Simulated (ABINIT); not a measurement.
# Worked example: self-consistent single point of NaMg₆Si (Amm2, 8 atoms in the cell) in ABINIT

Computed with PBEsol, norm-conserving pseudopotentials (PseudoDojo nc-sr-04 PBEsol standard) (plane waves; ABINIT).

The input file:

```
# NaMg6Si, PseudoDojo nc-sr-04 PBEsol standard
pp_dirpath "./"
pseudos "Na.upf, Mg.upf, Si.upf"
acell 9.4849133647 12.0901701486 12.0901701486
rprim
         1.0000000000    0.0000000000    0.0000000000
         0.0000000000    0.4953662099    0.8686842453
         0.0000000000   -0.4953662099    0.8686842453
natom 8
ntypat 3
znucl 11 12 14
typat 1 2 2 2 2 2 2 3
xcart
         2.5096000000   -0.0000000000    7.4130892372
         2.5096000000    1.5943354815    4.6297905732
         2.5096000000   -1.5943354815    4.6297905732
         0.0000000000    1.6186121280    6.4967348368
         0.0000000000   -1.6186121280    6.4967348368
         0.0000000000    0.0000000000    3.6855364937
         0.0000000000    0.0000000000    9.2807004254
         2.5096000000    0.0000000000    1.8293741778
      Angstrom
ecut 44
ixc -116133
occopt 7
tsmear 0.136 eV
nband 47
kptopt 1
ngkpt 4 3 3
nshiftk 1
shiftk 0 0 0
nstep 80
tolvrs 1.0e-11
prtwf 0
prtden 0
prtvol 1
enunit 1
```

The program printed (abridged):

```
 Symmetries : space group Am m 2 (# 38); Bravais oC (1-face-center ortho.)

 -outvars: echo values of preprocessed input variables --------
            acell      9.4849133647E+00  1.2090170149E+01  1.2090170149E+01 Bohr
             ecut      4.40000000E+01 Hartree
           enunit           1
              ixc     -116133
         kptrlatt        4    0    0      0    3    0      0    0    3
          kptrlen      3.59343706E+01
            natom           8
            nband          47
            ngfft          60      75      75
             nkpt          12
            nstep          80
             nsym           4
           ntypat           3
           occopt           7
            rprim      1.0000000000E+00  0.0000000000E+00  0.0000000000E+00
                       0.0000000000E+00  4.9536620990E-01  8.6868424530E-01
                       0.0000000000E+00 -4.9536620990E-01  8.6868424530E-01
          spgroup          38
           tolvrs      1.00000000E-11
           tsmear      4.99790825E-03 Hartree
            typat      1  2  2  2  2  2  2  3
             xred      5.0000000219E-01  6.6692000294E-01  6.6692000294E-01
                       5.0000000219E-01  6.6805000294E-01  1.6499000073E-01
                       5.0000000219E-01  1.6499000073E-01  6.6805000294E-01
                       2.1866103372E-09  8.3984000369E-01  3.2912000146E-01
                       2.1866103372E-09  3.2912000146E-01  8.3984000369E-01
                       2.1866103372E-09  3.3157000146E-01  3.3157000146E-01
                       2.1866103372E-09  8.3494000368E-01  8.3494000368E-01
                       5.0000000219E-01  1.6458000073E-01  1.6458000073E-01
            znucl       11.00000   12.00000   14.00000

== DATASET  1 ==================================================================

 Real(R)+Recip(G) space primitive vectors, cartesian coordinates (Bohr,Bohr^-1):
 R(1)=  9.4849134  0.0000000  0.0000000  G(1)=  0.1054306  0.0000000  0.0000000
 R(2)=  0.0000000  5.9890618 10.5025403  G(2)=  0.0000000  0.0834855  0.0476075
 R(3)=  0.0000000 -5.9890618 10.5025403  G(3)=  0.0000000 -0.0834855  0.0476075
 Unit cell volume ucvol=  1.1932090E+03 bohr^3
 Angles (23,13,12)=  5.93878031E+01  9.00000000E+01  9.00000000E+01 degrees

 getcut: wavevector=  0.0000  0.0000  0.0000  ngfft=  60  75  75
         ecut(hartree)=     44.000   => boxcut(ratio)=   2.04981

12 -116133 1 -1 2016                          pspcod,pspxc,lmax,lloc,mmax
     nproj     2     2     0

12 -116133 1 -1 1510                          pspcod,pspxc,lmax,lloc,mmax
     nproj     2     2     0

12 -116133 2 -1 1510                          pspcod,pspxc,lmax,lloc,mmax
     nproj     2     2     2

   5.27668596E+03                                ecore*ucvol(ha*bohr**3)

_setup2: Arith. and geom. avg. npw (full set) are   16634.639   16634.631

--- !BeginCycle
solver: {iscf: 7, nstep: 80, nline: 4, wfoptalg: 0, }
tolerances: {tolvrs: 1.00E-11, }
...

     iter   Etot(hartree)      deltaE(h)  residm     vres2
 ETOT  1  -405.26464717129    -4.053E+02 3.227E-01 6.660E+02
 ETOT  2  -405.66454707362    -3.999E-01 3.111E-03 1.148E+02
 ETOT  3  -405.67264288025    -8.096E-03 9.120E-04 6.776E-01
 ETOT  4  -405.67268057365    -3.769E-05 1.368E-03 4.391E-02
 ETOT  5  -405.67268367093    -3.097E-06 1.330E-03 5.966E-03
 ETOT  6  -405.67268416346    -4.925E-07 1.934E-04 1.750E-04
 ETOT  7  -405.67268418050    -1.705E-08 2.340E-04 1.259E-05
 ETOT  8  -405.67268418114    -6.407E-10 1.417E-04 6.171E-07
 ETOT  9  -405.67268418128    -1.338E-10 1.736E-04 1.716E-08
 ETOT 10  -405.67268418128    -1.819E-12 8.217E-05 1.936E-10
 ETOT 11  -405.67268418127     5.343E-12 8.890E-05 5.296E-12

 At SCF step   11       vres2   =  5.30E-12 < tolvrs=  1.00E-11 =>converged.

 Cartesian components of stress tensor (hartree/bohr^3)
  sigma(1 1)=  7.28890468E-05  sigma(3 2)=  0.00000000E+00
  sigma(2 2)=  7.35914442E-06  sigma(3 1)=  0.00000000E+00
  sigma(3 3)= -1.33841609E-05  sigma(2 1)=  0.00000000E+00

 ----iterations are completed or convergence reached----

 reduced coordinates (array xred) for    8 atoms
       0.500000002187      0.666920002939      0.666920002939
       0.500000002187      0.668050002938      0.164990000733
       0.500000002187      0.164990000733      0.668050002938
       0.000000002187      0.839840003695      0.329120001457
       0.000000002187      0.329120001457      0.839840003695
       0.000000002187      0.331570001461      0.331570001461
       0.000000002187      0.834940003680      0.834940003680
       0.500000002187      0.164580000725      0.164580000725
 cartesian forces (eV/Angstrom) at end:
    1     -0.00000000000000    -0.00000000000000     0.00734463437278
    2     -0.00000000000000     0.01336606879105    -0.00625541719992
    3     -0.00000000000000    -0.01336606879105    -0.00625541719992
    4     -0.00000000000000     0.18642640916247     0.07589083907982
    5     -0.00000000000000    -0.18642640916247     0.07589083907982
    6     -0.00000000000000    -0.00000000000000    -0.16511966764539
    7     -0.00000000000000     0.00000000000000     0.05497405131206
    8     -0.00000000000000    -0.00000000000000    -0.03646986179926
 frms,max,avg= 6.8658169E-02 1.8642641E-01   0.000E+00  0.000E+00  7.509E-04 e/A
 length scales=  9.484913364700 12.090170148600 12.090170148600 bohr
              =  5.019199978050  6.397842490614  6.397842490614 angstroms
 Fermi (or HOMO) energy (eV) =   3.83174   Average Vxc (eV)=  -8.85674
 Eigenvalues (   eV  ) for nkpt=  12  k points:
 kpt#   1, nband= 47, wtk=  0.02778, kpt=  0.0000  0.0000  0.0000 (reduced coord)
 -71.86054  -71.85905  -71.85884  -71.81673  -71.81567  -71.63223  -48.01782  -38.83077
 -38.83021  -38.82769  -38.82557  -38.82300  -38.82256  -38.81542  -38.80637  -38.80616
 -38.79039  -38.78509  -38.77944  -38.77924  -38.77500  -38.76050  -38.61227  -38.60243
 -38.59396  -20.16501  -20.15020  -20.12123   -4.18203   -0.67121    0.94181    1.38555
   1.75594    1.87597    2.11423    2.25883    3.22504    5.09635    6.25131    6.59008
   6.70906    6.81913    6.85991    7.25148    7.27028    7.96311    8.01498
 prteigrs : prtvol=0 or 1, do not print more k-points.

--- !EnergyTerms
comment             : Components of total free energy in Hartree
kinetic             :  2.32458454487913E+02
hartree             :  1.51132367158430E+02
xc                  : -5.49442083734777E+01
Ewald energy        : -1.84990707682151E+02
psp_core            :  4.42226470279657E+00
local_psp           : -4.30849611532500E+02
non_local_psp       : -1.22900140705692E+02
internal            : -4.05671581944680E+02
'-kT*entropy'       : -1.10223659343005E-03
total_energy        : -4.05672684181274E+02
total_energy_eV     : -1.10389151307732E+04
band_energy         : -9.03938188025295E+01
...

-Cartesian components of stress tensor (GPa)         [Pressure= -6.5574E-01 GPa]
- sigma(1 1)=  2.14446943E+00  sigma(3 2)=  0.00000000E+00
- sigma(2 2)=  2.16513468E-01  sigma(3 1)=  0.00000000E+00
- sigma(3 3)= -3.93775542E-01  sigma(2 1)=  0.00000000E+00

 Calculation completed.
```

The run converged in 11 iterations.

The starting cell comes from a database of computed structures (which also holds hypothetical and non-ambient phases and stackings), without a prior relaxation at this level.

Cost on one core of a shared machine: roughly 7 min.
